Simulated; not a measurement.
Base system: a 16-atom supercell of AgBr in the rock salt structure (space group Fm-3m, No. 225; a = 5.841 Å) at its relaxed geometry.

All numbers come from plane-wave PAW DFT at the PBE level (unnamed code 420 eV), no SOC.

Before the change:

| Property | Value |
|---|---|
| Mean distance from the defect site to its nearest host atoms | 2.92 Å |
| Pressure | 0.0 GPa |

Now apply this change: one Br atom is removed, atoms relaxed at fixed cell, starting from a slightly rattled geometry.

Q: What happens to the mean distance from the defect site to its nearest host atoms, largest displacement of a host atom from its site in the perfect cell and pressure?

A: The mean distance from the defect site to its nearest host atoms drops by 0.58 Å to 2.34 Å; the largest displacement of a host atom from its site in the perfect cell is 1.88 Å; the pressure goes from zero to 0.3 GPa.

In so small a cell the defect repeats every few ångströms: this is an ordered compound, not a dilute defect. The relaxation is no small shift of atoms around a vacancy: the cell leaves the rock salt arrangement, and Br atoms that had six Ag neighbours end with only four or five. The mesh was chosen for an insulator and is coarse for the gapless case. Starting moments died away, wholly or in part, for Br vacancy; another magnetic solution may exist. No Hubbard U is applied, and correlation can decide whether such a compound is a metal. The defect cell was run with spin polarisation allowed and ends non-magnetic (0.0 μB).
